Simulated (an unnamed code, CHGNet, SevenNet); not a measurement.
Ni3Sn4 (C2/m, No. 12, 7 atoms in the cell; start mp-20174): properties by level of theory

```json
[
 {"level (code)": "CHGNet 0.3.0", "equilibrium volume per atom (Å³/atom)": "18.24", "formation enthalpy (eV/atom)": "-0.286"},
 {"level (code)": "CHGNet-r²SCAN", "equilibrium volume per atom (Å³/atom)": "___", "formation enthalpy (eV/atom)": "-0.225"},
 {"level (code)": "SevenNet-0", "equilibrium volume per atom (Å³/atom)": "18.30", "formation enthalpy (eV/atom)": "-0.262"},
 {"level (code)": "SevenNet-l3i5", "equilibrium volume per atom (Å³/atom)": "18.23", "formation enthalpy (eV/atom)": "-0.262"},
 {"level (code)": "PBE (unnamed code)", "equilibrium volume per atom (Å³/atom)": "___", "formation enthalpy (eV/atom)": "___"},
 {"level (code)": "PBEsol (unnamed code)", "equilibrium volume per atom (Å³/atom)": "___", "formation enthalpy (eV/atom)": "___"}
]
```

What belongs in the gaps?


- CHGNet-r²SCAN, equilibrium volume per atom (Å³/atom): 17.86
- PBE (unnamed code), equilibrium volume per atom (Å³/atom): 18.36
- PBE (unnamed code), formation enthalpy (eV/atom): -0.241
- PBEsol (unnamed code), equilibrium volume per atom (Å³/atom): 17.48
- PBEsol (unnamed code), formation enthalpy (eV/atom): -0.274

Caveats: the relaxation could not lower the start's symmetry, so the cell can be a saddle point above a distorted one (CHGNet 0.3.0, CHGNet-r²SCAN, SevenNet-0, SevenNet-l3i5, PBE, PBEsol). The unnamed code's density-functional and Hartree–Fock values are scalar-relativistic unless marked +SOC, with PAW data made under PBE.

The crystal itself was run without spin with PBE, PBEsol; a magnetic state was not tried in these runs.

A start named mp-… is a Materials Project structure, which need not be a measured phase.
